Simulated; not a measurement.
Functionals compared on H on the 1x1 (111) surface of ceria (cut with top plane O), one in a 2x2 cell, started at the site 'top Ce', in the program (plane waves, PAW). The structure was relaxed with PBE; the other rows are single points on it, each with its references at the same level. Cutoff 420 eV (500 eV for r2SCAN). The points keep PBE's geometry. All four functionals used the same 3x3x1 mesh.

Host crystal: ceria, with a band gap (PBE, scalar-relativistic without spin-orbit coupling).

Model: 37-atom slab, 7.8 Å thick at the start under the adsorbate (thin: gaps and levels are the slab's own), 3x3x1 mesh, Fermi-Dirac 0.01 eV, dipole correction, 16 atoms held, the rest relaxed; symmetry of the start imposed; spin-polarised, ending with about 1.0 μB a cell; orders that need a larger cell were not tried, no spin-orbit, no U, no dispersion correction. It is one chosen start, held above Ce by symmetry, and not the lowest state of the adsorbate: H stays an almost free atom with its own unpaired electron, and doesn't form the O-H group that it forms on surface oxygen. The adsorption energies are therefore close to half the bond energy of H2. These notes are the PBE run's. RPBE: The program's check for a lower electronic state was not made. r2SCAN: The program's check for a lower electronic state was not made. HSE06: The program's check for a lower electronic state was not made. Adsorption energies are against ½ H2(g). A negative adsorption energy means that the adsorbate is more stable on the surface than in its reference.

```tsv
functional	adsorption energy (eV)	gap of the slab on its k-mesh (eV)	highest filled level below the top vacuum level (eV)	magnetic moment of the cell (μB)
PBE	2.25	1.84	6.22	1.00
RPBE	2.32	1.85	6.10	1.00
r2SCAN	2.24	2.08	6.55	1.00
HSE06	2.25	3.41	7.16	1.00
```

The program is an electronic-structure code.
